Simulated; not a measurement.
monolayer 1H WTe2 (a metastable form) under biaxial strain, atoms relaxed at each strain; no spin-orbit coupling. Depth of the valence edge below the vacuum level, read on the runs' k-meshes; the valley that forms the edge may change with strain.

Computed with PBE (plane waves to 420 eV, PAW).

```csv
run,strain (%),valence edge below vacuum (eV)
-4 %,-4,4.55
-2 %,-2,4.60
+0 %,0,4.68
+2 %,2,?
+4 %,4,4.87
+6 %,6,4.90
```

Question: Fit a straight line y = a·x + b by least squares to the 5 complete rows (x: strain (%); y: valence edge below vacuum (eV)).

Answer: the means are x̄ = 0.80 and ȳ = 4.7200; Σ(x − x̄)² = 68.800 and Σ(x − x̄)(y − ȳ) = 2.6000, so a = 0.038 and b = ȳ − a·x̄ = 4.690. The largest residual is 0.029. The edge moves by -0.038 eV on the absolute scale for each 1 % of biaxial strain.

Question: What does the line predict for the withheld row, +2 %, and what did the calculation give?

Answer: the line gives 4.77; the calculation gave 4.77, a miss of 0.00, of the size of the fitted rows' scatter and rounding.
